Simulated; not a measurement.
Band offset of SrTiO3/BaTiO3 (001) on KTaO3 by the potential line-up, from a (001) superlattice of 4 unit cells of SrTiO3 and 4 of BaTiO3 (both in the cubic perovskite type), in-plane lattice that of KTaO3; the first cation plane of BaTiO3 is replaced by that of SrTiO3, which leaves five SrO and three BaO planes (both interfaces are a TiO2 plane between SrO and BaO, with or without this swap); the cell holds Sr5O24Ti8Ba3 (BaTiO3 held in this type, which need not be the stable form; untilted and non-polar, as the cell's symmetry holds it, where a distortion can lie lower). Offsets are the edge of BaTiO3 less that of SrTiO3.

Levels used, each named beside its values: PBE (plane waves to 420 eV, PAW); HSE06 (plane waves to 420 eV, PAW). Geometries and values that name no level are of the first. No spin–orbit coupling; the runs are not spin-polarised; PBE gaps are too small against experiment. Its k-point mesh 6×6×1, Fermi–Dirac width 0.01 eV. HSE06 ran on meshes of its own (5×5×5); its edges and gaps are taken over the mesh and over extra points off it, mostly where PBE has its edges.

```
quantity (eV)                                        SrTiO3  BaTiO3
---------------------------------------------------  ------  ------
valence edge over the bulk's mean potential (HSE06)   4.539   3.532
conduction edge over the same (HSE06)                 7.699   6.689
```

In the superlattice the mean electrostatic potential energy in BaTiO3 lies +0.913 eV against that in SrTiO3 (PBE).

Task: Work out the offsets and the type of alignment.

Result: Valence: 3.532 − (4.539) + (+0.913) = -0.094 eV. Conduction: 6.689 − (7.699) + (+0.913) = -0.097 eV. The junction is type II (staggered).
